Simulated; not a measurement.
Antifluorite Li₂Te, treated with PBEsol+SOC (PAW).

Input file:

Input:
```yaml
crystal:
  lattice:
    - [0.0, 3.2009756228, 3.2009756228]
    - [3.2009756228, 0.0, 3.2009756228]
    - [3.2009756228, 3.2009756228, 0.0]
  atoms:
    - { symbol: Li, position: [0.25, 0.25, 0.25] }
    - { symbol: Li, position: [0.75, 0.75, 0.75] }
    - { symbol: Te, position: [0.0, 0.0, 0.0] }
basis:
  ecutwfc: 520
  ecutrho_ratio: 4
  xc_grid: 2
kpoints:
  mp_grid: { grid: [10, 10, 10] }
hamiltonian:
  xc: pbesol
  dispersion: none
  pseudopotentials: { kind: paw }
scf:
  occupations: { method: fermi_dirac, width: 0.01 }
  convergence: { dr2_threshold: 0.0000000003 }
output:
  forces: true
  stress: true
  eigenvalues: true
magnetization:
  noncollinear: true
  spin_orbit: true
```

**Question.** How many irreducible k-points, plane waves at Γ does the program set up, and what pressure does the run end with?

**Answer.** 47 irreducible k-points, 1807 plane waves at Γ; P = 0.57 GPa, so the cell is compressed on average and its volume would grow at this level.

The run printed, among other lines:

```
Crystal: 3 atoms, lattice volume = 65.596 Å³
Basis set: ecut = 520 eV, 1807 PW (Γ), exchange–correlation on 72×72×72 points (8 copies of the dense FFT grid, shifted against one another)
Bands: 30, of which v1, the nominal top of the filled ones, is band 22 counted from 1 (21 counted from 0)
Symmetry: 48 space group operations + 48 with time reversal
k-points: 47 of 1000
Initial density: superposition of atomic densities (chi_scale 0.1, normalization cell, long waves kept (reshape's long-wave potential 0.00 eV rms))
Functional: x = pbesol(κ = 0.804, μ = 0.12345679012345678), c = pbesol(β = 0.046)
SCF 1 converged in 7 iterations: F = -7313.230924 eV  dr2 = 2.29e-10
SCF converged after 7 iterations
Free energy (F): -7313.230924 eV
Internal energy: -7313.230924 eV  (E = F + TS)
E sigma→0 (E₀):  -7313.230924 eV
Fermi energy:    5.418419 eV
--- Forces (eV/Å), atoms counted from 1 ---
  atom   1  Li     0.00000000    -0.00000000    -0.00000000
  atom   2  Li     0.00000000    -0.00000000    -0.00000000
  atom   3  Te     0.00000000    -0.00000000     0.00000000
--- Stress (GPa, compression-positive) ---
        0.571775       0.000000       0.000000
        0.000000       0.571775      -0.000000
       -0.000000       0.000000       0.571775
  P = ⅓ Tr σ = 0.5718 GPa (5.718 kbar)
```

The cell is one volume of an energy–volume scan, off the minimum.

The PAW data were made under PBE.

Cost on a shared machine: around 11 core-seconds (rough).
